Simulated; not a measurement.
Take ScCuO$_{2}$ (space group P6_3/mmc, No. 194; a = 3.203 Å, c = 11.284 Å) as the base.

One thing is altered: every lattice vector is stretched by 1.06 %; the atoms relax in the strained cell.

Levels (PAW): PBEsol (420 eV, scalar-relativistic without spin-orbit coupling); r2SCAN (500 eV, spin-orbit coupling left out); HSE06 (420 eV, no spin-orbit coupling).

At the geometry relaxed with PBEsol, these levels gave the following band gaps, in shuffled order: (a) 2.33 eV, (b) 3.70 eV, (c) 2.57 eV.

Task: Match each gap to its level.

Result: (a) PBEsol; (b) HSE06; (c) r2SCAN.

Single points use the geometry relaxed with PBEsol. The hybrid gap comes from the SCF mesh plus the semilocal run's edge points and a few special points and is an upper bound. Whether these cells are dynamically stable was not tested. No Hubbard U is applied. All final runs are without spin polarisation.
